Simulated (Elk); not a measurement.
## How far to go with the k-point mesh: Tl (P-3m1, 2 atoms in the cell)

```xyz
2
Lattice="1.7248 -2.9875 0.0000 1.7248 2.9875 0.0000 0.0000 0.0000 5.5034" Properties=species:S:1:pos:R:3 pbc="T T T"
Tl     1.7248     0.9958     1.4259
Tl     1.7248    -0.9958     4.1276
```

Method of the run: PBE, all-electron FP-LAPW, Elk's shipped species files, default APW+lo basis run with Elk.

Base settings: xctype = 20; rgkmax = 7; stype = 3; swidth = 0.00367493 Ha; ngridk = 7 7 3.

The second cell is the first with its lattice scaled by 0.98.

Only quantities that move along the ladder and can be compared are tabulated.

Core times come from one kind of shared machine, to one figure; runs under 30 s give none.

The starting cell has typed, rounded lattice constants, without a prior relaxation at this level. Its lattice was rescaled by up to half a per cent. One atom was moved a little off its site on purpose. Values depend on the basis (sphere radii, cutoffs, local orbitals), which need not be converged. Without a gap this mesh is coarse (it stands for a supercell whose shortest vector is 17 Å).

Steps (ngridk): 2 2 1; 2 2 2; 3 3 2; 4 4 2; 4 4 3; 5 5 3; 6 6 3; 6 6 4; 7 7 3; 7 7 4; 8 8 4; 9 9 5; 10 10 5; 11 11 6; 12 12 7; 13 13 7; 14 14 8; 16 16 9; 17 17 10; 19 19 11; 21 21 12; 24 24 13; 26 26 15; 29 29 16.

What is the coarsest ngridk that holds the free energy within 5 meV/atom of the last step, with all finer ones?

11 11 6; the step before is off by 6.9 meV/atom.

What is the state of the energy of the compressed cell less the first at the end of the ladder?

Still drifting one way, by 0.53 meV/atom over the last two steps, so the last step is no safe reference.

```tsv
ngridk	free energy less the last step's (meV/atom)	energy of the compressed cell less the first (meV/atom)	core time / last (rough)
2 2 1	154.94	186.42	–
2 2 2	-658.26	10.13	–
3 3 2	342.86	43.95	–
4 4 2	41.69	88.90	–
4 4 3	61.29	51.55	–
5 5 3	9.70	37.79	–
6 6 3	11.73	48.28	–
6 6 4	8.24	50.00	–
7 7 3	-8.78	38.26	–
7 7 4	27.40	51.82	–
8 8 4	42.32	56.86	–
9 9 5	5.61	50.29	–
10 10 5	6.87	46.85	–
11 11 6	-3.71	49.03	–
12 12 7	2.37	44.48	–
13 13 7	-0.97	46.43	–
14 14 8	2.10	45.71	–
16 16 9	0.87	45.16	–
17 17 10	-0.45	46.48	–
19 19 11	-0.31	46.05	–
21 21 12	-0.11	45.63	0.4
24 24 13	-0.52	46.53	0.6
26 26 15	-0.10	46.30	0.8
29 29 16	0.00	46.00	1
```
